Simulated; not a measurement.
(CdS)6/(CdSe)6 wurtzite (0001) superlattice on CdS -1.0%, space group P3m1.

```yaml
crystal:
  lattice:
    - [4.15433, 0.00000, 0.00000]
    - [-2.07716, 3.59775, 0.00000]
    - [0.00000, 0.00000, 43.09011]
  atoms:
    - { symbol: Cd, position: [0.33333, 0.66667, 0.00205] }
    - { symbol: S, position: [0.33333, 0.66667, 0.06124] }
    - { symbol: Cd, position: [0.66667, 0.33333, 0.08183] }
    - { symbol: S, position: [0.66667, 0.33333, 0.14122] }
    - { symbol: Cd, position: [0.33333, 0.66667, 0.16180] }
    - { symbol: S, position: [0.33333, 0.66667, 0.22119] }
    - { symbol: Cd, position: [0.66667, 0.33333, 0.24177] }
    - { symbol: S, position: [0.66667, 0.33333, 0.30116] }
    - { symbol: Cd, position: [0.33333, 0.66667, 0.32174] }
    - { symbol: S, position: [0.33333, 0.66667, 0.38112] }
    - { symbol: Cd, position: [0.66667, 0.33333, 0.40171] }
    - { symbol: S, position: [0.66667, 0.33333, 0.46111] }
    - { symbol: Cd, position: [0.33333, 0.66667, 0.48168] }
    - { symbol: Se, position: [0.33333, 0.66667, 0.54364] }
    - { symbol: Cd, position: [0.66667, 0.33333, 0.56858] }
    - { symbol: Se, position: [0.66667, 0.33333, 0.63033] }
    - { symbol: Cd, position: [0.33333, 0.66667, 0.65527] }
    - { symbol: Se, position: [0.33333, 0.66667, 0.71702] }
    - { symbol: Cd, position: [0.66667, 0.33333, 0.74197] }
    - { symbol: Se, position: [0.66667, 0.33333, 0.80371] }
    - { symbol: Cd, position: [0.33333, 0.66667, 0.82866] }
    - { symbol: Se, position: [0.33333, 0.66667, 0.89041] }
    - { symbol: Cd, position: [0.66667, 0.33333, 0.91535] }
    - { symbol: Se, position: [0.66667, 0.33333, 0.97709] }
```

The numbers are results of PBE (plane waves to 420 eV, PAW), not measurements. No spin–orbit coupling; PBE gaps are too small against experiment. Its k-point mesh 9×9×1, Fermi–Dirac width 0.01 eV.

Problem. List the levels next to the gap at Γ of this cell's own (folded) zone, from the top of the valence band (the table ends after a fixed count of bands, which can cut a degenerate set).

Solution. 
| band | E − E_v (eV) |
|---|---|
| v4 | -0.125 |
| v3 | -0.125 |
| v2 | 0.000 |
| v1 | 0.000 |
| c1 | 0.411 |
| c2 | 0.984 |
| c3 | 0.998 |
| c4 | 1.751 |
